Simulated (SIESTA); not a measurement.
Input and output of a self-consistent single point for body-centred tetragonal Sn (not white tin) with every second atom taken out, 1 atom in the cell (SIESTA).

Computed with SIESTA with LDA PW92, numerical atomic orbitals TZP, PseudoDojo LDA standard norm-conserving potentials (rewritten from UPF to PSML).

The change in words: 2 x 1 x 1 supercell, one Sn atom taken out, nothing relaxed; kgrid.MonkhorstPack: 9 9 9 → 5 9 9. Reference geometry:
```
Sn
1.0
   -2.02310     2.02310     1.65578
    2.02310    -2.02310     1.65578
    2.02310     2.02310    -1.65578
Sn
1
Direct
  0.00000   0.00000   0.00000
```

Reference input (self-consistent single point, DFT, LDA PW92, numerical atomic orbitals TZP, PseudoDojo LDA standard norm-conserving potentials (rewritten from UPF to PSML)): XC.functional = LDA; XC.authors = PW92; potentials = PseudoDojo LDA standard; PAO.BasisSize = TZP; PAO.EnergyShift = 0.01 Ry; MeshCutoff = 400 Ry; kgrid.MonkhorstPack = 9 9 9; OccupationFunction = MP; OccupationMPOrder = 0; ElectronicTemperature = 0.1 eV; MaxSCFIterations = 150; SCF.Mixer.Method = Broyden. This run's input differs from it in these lines:

```diff
@@ -11,3 +11,3 @@
 %block LatticeVectors
-    -2.023102000    2.023102000    1.655778000
+    -4.046204000    4.046204000    3.311556000
      2.023102000   -2.023102000    1.655778000
@@ -17,3 +17,3 @@
 %block AtomicCoordinatesAndAtomicSpecies
-     0.000000000    0.000000000    0.000000000  1
+    -2.023102000    2.023102000    1.655778000  1
 %endblock AtomicCoordinatesAndAtomicSpecies
@@ -26,3 +26,3 @@
 %block kgrid.MonkhorstPack
-    9   0   0  0.0
+    5   0   0  0.0
     0   9   0  0.0
```

Output, abridged:

```
        iscf     Eharris(eV)        E_KS(eV)     FreeEng(eV)     dDmax    Ef(eV) dHmax(eV)
   scf:    1    -2138.379420    -2136.244835    -2136.246706  1.083052 -3.544283  3.282236
   scf:    2    -2136.368286    -2136.308431    -2136.310349  0.030132 -3.668532  2.149550
   scf:    3    -2136.387186    -2136.353470    -2136.355965  0.048288 -3.910278  0.083753
   scf:    4    -2136.353900    -2136.353689    -2136.356099  0.002589 -3.914036  0.032286
   scf:    5    -2136.354133    -2136.353917    -2136.356171  0.003694 -3.914790  0.006977
   scf:    6    -2136.353929    -2136.353923    -2136.356172  0.000369 -3.914089  0.000972
   scf:    7    -2136.353922    -2136.353923    -2136.356172  0.000108 -3.914181  0.000751
   scf:    8    -2136.353922    -2136.353922    -2136.356172  0.000082 -3.914233  0.000586
SCF Convergence by DM+H criterion
max |DM_out - DM_in|         :     0.0000820710
max |H_out - H_in|      (eV) :     0.0005862300
SCF cycle converged after 8 iterations

Using DM_out to compute the final energy and forces

siesta: E_KS(eV) =            -2136.3539

siesta: E_KS - E_eggbox =     -2136.3539

siesta: Atomic forces (eV/Ang):
     1    0.000000   -0.000000   -0.000000
   Tot    0.000000   -0.000000   -0.000000
   Max    0.000000
   Res    0.000000    sqrt( Sum f_i^2 / 3N )
   Max    0.000000    constrained

Stress tensor Voigt[x,y,z,yz,xz,xy] (kbar):       78.97       60.73       50.86      -23.17        0.51       -0.60
(Free)E + p*V (eV/cell)    -2138.5056
Target enthalpy (eV/cell)    -2136.3562

siesta: Program's energy decomposition (eV):
siesta: FreeEng =     -2136.356172

siesta: Stress tensor (static) (eV/Ang**3):
siesta:     0.049291   -0.000375    0.000317
siesta:    -0.000375    0.037904   -0.014460
siesta:     0.000317   -0.014461    0.031742

siesta: Cell volume =         54.216023 Ang**3

siesta: Pressure (static):
siesta:                Solid            Molecule  Units
siesta:          -0.00043180         -0.00043180  Ry/Bohr**3
siesta:          -0.03964577         -0.03964577  eV/Ang**3
siesta:         -63.51952584        -63.51952584  kBar
```

The run converged in 8 iterations. Against the reference run the free energy rises by 1.06 eV/atom. Half of all atoms are gone, so this is the cost of thinning the crystal to half its density, not the formation energy of an isolated vacancy.

The starting cell comes from a database of computed structures (which also holds hypothetical and non-ambient phases and stackings), without a prior relaxation at this level. Its lattice was rescaled by up to half a per cent. Values carry the incompleteness of an atom-centred basis.
